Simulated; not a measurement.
Al2Cu (I4/mcm, No. 140), treated with PBE (PAW).

Run with plane-wave cutoff 520 eV, 18×18×18 k mesh, Fermi–Dirac smearing of width 0.0875 eV, no spin polarisation, scalar-relativistic PAW data made under PBE.

Computed at the level's own relaxed cell.

```
Al2Cu
1.0
   -3.02872     3.02872     2.43847
    3.02872    -3.02872     2.43847
    3.02872     3.02872    -2.43847
Al Cu
4 2
Direct
  0.15845   0.65845   0.81689
  0.65845   0.84155   0.50000
  0.34155   0.15845   0.50000
  0.84155   0.34155   0.18311
  0.25000   0.25000   0.00000
  0.75000   0.75000   0.00000
```

Q: Give the elastic tensor (Voigt notation, GPa, ions relaxed, in the Cartesian axes of the cell as printed).

A: 
```
  169.8    72.3    59.6     0.0     0.0     0.0
   72.3   169.8    59.6     0.0     0.0     0.0
   59.6    59.6   175.1     0.0     0.0     0.0
    0.0     0.0     0.0    29.0     0.0     0.0
    0.0     0.0     0.0     0.0    29.0     0.0
    0.0     0.0     0.0     0.0     0.0    47.0
```

The program is a first-principles code.
